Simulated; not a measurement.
## A self-consistent single point of La₃Hg (I4/mmm, 4 atoms in the cell) with the unnamed code

Method: LDA (PW92), PAW files made with PBE (plane waves; the unnamed code).

The input file:

Unnamed-code input:
```yaml
crystal:
  lattice:
    - [-2.47085600, 2.47085600, 5.22090900]
    - [2.47085600, -2.47085600, 5.22090900]
    - [2.47085600, 2.47085600, -5.22090900]
  atoms:
    - { symbol: La, position: [0.75000000, 0.25000000, 0.50000000] }
    - { symbol: La, position: [0.25000000, 0.75000000, 0.50000000] }
    - { symbol: La, position: [0.50000000, 0.50000000, 0.00000000] }
    - { symbol: Hg, position: [0.00000000, 0.00000000, 0.00000000] }
basis:
  ecutwfc: 420.0 eV
kpoints:
  mp_grid:
    grid: [7, 7, 7]
hamiltonian:
  xc: lda
  pseudopotentials:
    paw: { folder: ./paw }
    kind: paw
scf:
  occupations:
    method: fermi_dirac
    width: 0.1 eV
output:
  forces: true
  eigenvalues: true
  stress: true
```

The program printed (abridged):

```
WARN dft: RAYON_NUM_THREADS=1 ignored (pool sized by the plan → 1); use --threads N
Pseudopotentials: kind: paw
Pseudopotential: La, paw, valence charge 11
Pseudopotential: Hg, paw, valence charge 20
Crystal: 4 atoms, lattice volume = 127.497 Å³
Basis set: ecut = 420 eV, 2541 PW (Γ)
Bands: 32, of which v1, the nominal top of the filled ones, is band 27 counted from 1 (26 counted from 0)
Symmetry: 16 space group operations
Space group: I4/mmm (ITA 139), of the structure as read, at distance tolerance 5.0e-5 Å
k-points: 40 of 343
PAW frozen core: La, regenerated for the run's functional, and the local potential with it
PAW frozen core: Hg, regenerated for the run's functional, and the local potential with it
Initial density: superposition of atomic densities (chi_scale 0.1, normalization cell, long waves kept (reshape's long-wave potential 0.00 eV rms))
Initial wavefunctions: pseudopotential atomic-orbital guess
Eigensolver: davidson
Functional: x = slater, c = lda
SCF iter   1: F=—  HF=-31767.923131 eV  |F-HF|=—  |Δ(HF+E_count)|=         —  Δρ=2.41e-1  dr2=1.94e2  ethr=3.10e-3  ⟨swp⟩=5.3  Hψ=12499  notcnv=0
all-band conjugate gradients solve this SCF's bands
automatic band count: the SCF goes on with 37 bands, as 32 were too few: the levels above may hold too much charge
preconditioner: auto → Kerker (q_TF=auto, 2.357 Å⁻¹)
SCF iter   2: F=—  HF=-31761.339583 eV  |F-HF|=—  |Δ(HF+E_count)|=    6.58e0  Δρ=1.29e-1  dr2=5.62e1  ethr=3.10e-3  ⟨swp⟩=3.3  Hψ=3499  notcnv=0
SCF iter   3: F=—  HF=-31757.391741 eV  |F-HF|=—  |Δ(HF+E_count)|=    3.95e0  Δρ=7.22e-2  dr2=1.76e1  ethr=3.10e-3  ⟨swp⟩=2.7  Hψ=4137  notcnv=0
SCF iter   4: F=—  HF=-31755.510212 eV  |F-HF|=—  |Δ(HF+E_count)|=    1.88e0  Δρ=4.40e-2  dr2=6.58e0  ethr=3.10e-3  ⟨swp⟩=4.4  Hψ=3016  notcnv=0  defer=6
SCF iter   5: F=—  HF=-31754.416709 eV  |F-HF|=—  |Δ(HF+E_count)|=    1.09e0  Δρ=2.37e-2  dr2=1.80e0  ethr=3.10e-3  ⟨swp⟩=6.9  Hψ=3778  notcnv=0  defer=8
SCF iter   6: F=—  HF=-31753.992633 eV  |F-HF|=—  |Δ(HF+E_count)|=   4.24e-1  Δρ=7.06e-3  dr2=1.64e-1  ethr=3.10e-3  ⟨swp⟩=4.3  Hψ=3145  notcnv=0  defer=3
SCF iter   7: F=—  HF=-31753.952547 eV  |F-HF|=—  |Δ(HF+E_count)|=   4.01e-2  Δρ=2.49e-3  dr2=1.76e-2  ethr=3.09e-4  ⟨swp⟩=5.4  Hψ=3297  notcnv=0  defer=5
SCF iter   8: F=—  HF=-31753.947900 eV  |F-HF|=—  |Δ(HF+E_count)|=   4.65e-3  Δρ=5.14e-4  dr2=7.06e-4  ethr=3.32e-5  ⟨swp⟩=2.6  Hψ=2364  notcnv=0  defer=3
SCF iter   9: F=—  HF=-31753.947762 eV  |F-HF|=—  |Δ(HF+E_count)|=   1.38e-4  Δρ=2.24e-4  dr2=2.05e-4  ethr=1.33e-6  ⟨swp⟩=2.6  Hψ=2338  notcnv=0  defer=2
SCF iter  10: F=—  HF=-31753.947717 eV  |F-HF|=—  |Δ(HF+E_count)|=   4.49e-5  Δρ=1.28e-4  dr2=5.17e-5  ethr=3.86e-7  ⟨swp⟩=2.0  Hψ=1876  notcnv=0  defer=1
SCF iter  11: F=—  HF=-31753.947775 eV  |F-HF|=—  |Δ(HF+E_count)|=   5.83e-5  Δρ=3.83e-5  dr2=3.79e-6  ethr=9.75e-8  ⟨swp⟩=2.1  Hψ=2201  notcnv=0  defer=1
SCF iter  12: F=-31753.947774 eV  HF=-31753.947774 eV  |F-HF|=7.11e-9  |Δ(HF+E_count)|=   1.06e-6  Δρ=2.48e-6  dr2=1.00e-8  ethr=1.89e-10  ⟨swp⟩=15.3  Hψ=12254  notcnv=0
SCF 1 converged in 12 iterations: F = -31753.947774 eV  dr2 = 1.00e-8
SCF converged after 12 iterations
Free energy (F): -31753.947774 eV
Harris-Foulkes:  -31753.947774 eV  (|F-HF|=7.11e-9)
Internal energy: -31753.764509 eV  (E = F + TS)
E sigma→0 (E₀):  -31753.856142 eV
Entropy (-TS):   -0.183265 eV (-45.816 meV/atom)
Fermi energy:    12.120962 eV
--- Per-component energies (eV) ---
  E_band       = -542.131411
  E_kinetic    = 1135.388990
  E_local      = -4165.718931  (includes V_loc(G=0)·N_el)
  E_nonlocal   = 361.209132
  E_hartree    = 1749.858002
  E_xc         = -635.620206
  E_vxc        = -685.290790  (∫ρ·V_xc dr)
  E_paw        = -25396.812134  (= ΣΔE_a)
  E_vpaw       = -687.431342  (= ΣTr[D̂ρ^β])
  E_aug_tail   = 0.000375  (compensation charges beyond the density's cutoff)
  E_ewald      = -4803.611360
  E_core_change = 1.541623  (= ΣΔE_core)
  E_smearing   = -0.183265  (= −TS)
  E_closure    = -0.000000  (closes the sum)
  Σ components = -31753.947774   (vs F -31753.947774, Δ=0.00e0)
--- Forces (eV/Å), atoms counted from 1 ---
  atom   1  La    -0.00000000     0.00000000    -0.00000000
   [... zero for the other atoms too ...]
  max |Σ_I F_I| component: 6.94e-18 eV/Å
--- Stress (GPa, compression-positive) ---
       -4.344276      -0.000000      -0.000000
       -0.000000      -4.344276       0.000000
       -0.000000       0.000000      -4.492802
  P = ⅓ Tr σ = -4.3938 GPa (-43.938 kbar)
  The stress holds the Pulay correction. Without it, at fixed plane waves, as pw.x and ABINIT print it: P = -4.4071 GPa
--- Band table (eV; the first three rows and the last of 40) ---
  k-point 0: bands = ["-103.0307", "-51.1928", "-51.1928", "-51.1801", "-20.7714", "-20.4689", "-20.3792", "-5.0086", "-4.7820", "-4.7820", "-4.3189", "-4.3189", "-4.0658", "-3.6407", "-3.5754", "-3.5754", "5.3141", "5.3796", "5.3995", "5.4556", [...]
  k-point 1: bands = ["-103.0307", "-51.1928", "-51.1928", "-51.1801", "-20.7417", "-20.4723", "-20.4057", "-5.0580", "-4.7191", "-4.5653", "-4.4731", "-4.3518", "-3.9380", "-3.8430", "-3.6640", "-3.5534", "5.3458", "5.4232", "5.4289", "5.4428", [...]
  k-point 2: bands = ["-103.0307", "-51.1928", "-51.1928", "-51.1801", "-20.6692", "-20.4850", "-20.4645", "-5.1739", "-4.6790", "-4.5623", "-4.5305", "-4.2364", "-4.0443", "-3.7764", "-3.7581", "-3.5186", "5.3662", "5.4084", "5.4619", "5.4710", [...]
  k-point 39: bands = ["-103.0307", "-51.1928", "-51.1928", "-51.1801", "-20.6473", "-20.5839", "-20.3938", "-4.9244", "-4.9175", "-4.4509", "-4.3897", "-4.0409", "-4.0311", "-3.9926", "-3.7151", "-3.6657", "5.3282", "5.3497", "5.3814", "5.3879", [...]
```

The run converged in 12 iterations.

The starting cell comes from a database of computed structures (which also holds hypothetical and non-ambient phases and stackings), without a prior relaxation at this level. Its lattice was rescaled by a random factor within 2.5 % of one. Spin-orbit coupling is off. With a pressure of about -4 GPa the cell is away from its equilibrium volume at this level. The unnamed code's pressure includes its estimate of the finite-basis (Pulay) stress.
